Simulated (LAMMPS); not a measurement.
One boundary with several potentials: a symmetric tilt boundary about [001] in Ni (fcc), boundary plane (610) of one grain on (6-10) of the other, Σ37.

Interatomic potentials used:
- EAM-type CuNi.eam.alloy: classical force field (static), pair style eam/alloy, file CuNi.eam.alloy (LAMMPS); Onat and Durukanoglu, J Phys Cond Matt, 26, 035404 (2014)
- EAM-type NiAlH_jea.eam.alloy: classical force field (static), pair style eam/alloy, file NiAlH_jea.eam.alloy (LAMMPS); Moody and Baskes, Modell Sim Mater Sci Eng, 3, 289-307 (1995)
- EAM-type smf7: classical force field (static), pair style eam, the elements' _smf7.eam files (smf7) (LAMMPS); Foiles, Phys Rev B 32, 7685 (1985)
- EAM-type universal-3 set of Foiles, Baskes and Daw: classical force field (static), pair style eam, the elements' _u3.eam files (universal-3 set of Foiles, Baskes and Daw) (LAMMPS); Foiles et al, Phys Rev B, 33, 7983 (1986)

```
potential                                              energy  excess volume  lattice constant
--------------------------------------------------  ---------  -------------  ----------------
EAM-type CuNi.eam.alloy                             1.16 J/m²         0.23 Å           3.520 Å
EAM-type NiAlH_jea.eam.alloy                        1.10 J/m²         0.30 Å           3.520 Å
EAM-type smf7                                       1.30 J/m²         0.23 Å           3.520 Å
EAM-type universal-3 set of Foiles, Baskes and Daw  1.24 J/m²         0.25 Å           3.520 Å
```
